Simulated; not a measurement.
Start of a relaxation of (Li,Ag)Cl alloy cell AgLi3Cl4 (rock salt start), prepared with a machine-learned potential:

```
CELL_PARAMETERS angstrom
      0.00057     5.27120     5.26918
      5.27120     0.00057     5.26918
      5.27177     5.27177     0.00000
ATOMIC_POSITIONS crystal
  Li 0.00000 0.00000 0.00000
  Ag 0.00000 0.00000 0.50000
  Li 0.00000 0.50000 0.00000
  Li 0.00000 0.50000 0.50000
  Li 0.50000 0.00000 0.00000
  Li 0.50000 0.00000 0.50000
  Li 0.50000 0.50000 0.00000
  Ag 0.50000 0.50000 0.50000
  Cl 0.25725 0.25725 0.24275
  Cl 0.24275 0.24275 0.75725
  Cl 0.25000 0.75000 0.23382
  Cl 0.25000 0.75000 0.76618
  Cl 0.75000 0.25000 0.23382
  Cl 0.75000 0.25000 0.76618
  Cl 0.75725 0.75725 0.24275
  Cl 0.74275 0.74275 0.75725
```

Method: PBE (plane waves to 420 eV, PAW). No spin–orbit coupling. Its k-point mesh 4×4×4, Fermi–Dirac width 0.01 eV.

Held fixed: nothing of the cell; free forces relaxed under 0.03 eV/Å.

Question: What does it relax into, and how much energy is released?

Answer: The energy falls by 0.022 eV, and the end has space group Cmmm, which the start had and the run cannot lower.

```
CELL_PARAMETERS angstrom
      0.02319     5.31430     5.31151
      5.31430     0.02319     5.31151
      5.33749     5.33749     0.00000
ATOMIC_POSITIONS crystal
  Li 0.00000 0.00000 0.00000
  Ag 0.00000 0.00000 0.50000
  Li 0.00000 0.50000 0.00000
  Li 0.00000 0.50000 0.50000
  Li 0.50000 0.00000 0.00000
  Li 0.50000 0.00000 0.50000
  Li 0.50000 0.50000 0.00000
  Ag 0.50000 0.50000 0.50000
  Cl 0.25771 0.25771 0.24229
  Cl 0.24229 0.24229 0.75771
  Cl 0.25000 0.75000 0.23302
  Cl 0.25000 0.75000 0.76698
  Cl 0.75000 0.25000 0.23302
  Cl 0.75000 0.25000 0.76698
  Cl 0.75771 0.75771 0.24229
  Cl 0.74229 0.74229 0.75771
```
